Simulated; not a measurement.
MgSe (P6₃mc, No. 186, 4 atoms in the cell; start mp-1018040; another space group than a measured phase of this formula)

Level of theory: G0W0@PBEsol+SOC (plane waves, hard PAW, contour deformation, complete-basis limit, spin–orbit shift from PBEsol).

Run with largest k mesh 6×6×2 (not extrapolated in the mesh).

Cell (relaxed with PBEsol):

```cif
data_Mg2Se2
_chemical_formula_sum 'Mg2 Se2'
_space_group_name_H-M_alt 'P63mc'
_space_group_IT_number 186
_space_group_name_Hall 'P 6c -2c'
_cell_length_a 4.21886
_cell_length_b 4.21886
_cell_length_c 6.78479
_cell_angle_alpha 90.000
_cell_angle_beta 90.000
_cell_angle_gamma 120.000
loop_
_atom_site_label
_atom_site_type_symbol
_atom_site_symmetry_multiplicity
_atom_site_Wyckoff_symbol
_atom_site_fract_x
_atom_site_fract_y
_atom_site_fract_z
_atom_site_occupancy
Mg1 Mg 2 b 0.66667 0.33333 0.49770 1
Se1 Se 2 b 0.33333 0.66667 0.37730 1
```

| Item | Result |
|---|---|
| band gap | 4.05 eV ± 0.10 |

Note: spin–orbit coupling enters as the shift of the gap found with a semilocal functional.

A ± joins the spread of the basis fit and the last step in the k mesh; it leaves out the method's own miss.

The computed numbers hold no vibrational or temperature effects.

Computing time: around 4 core-hours (rough).

A start named mp-… is a Materials Project structure, which need not be a measured phase.
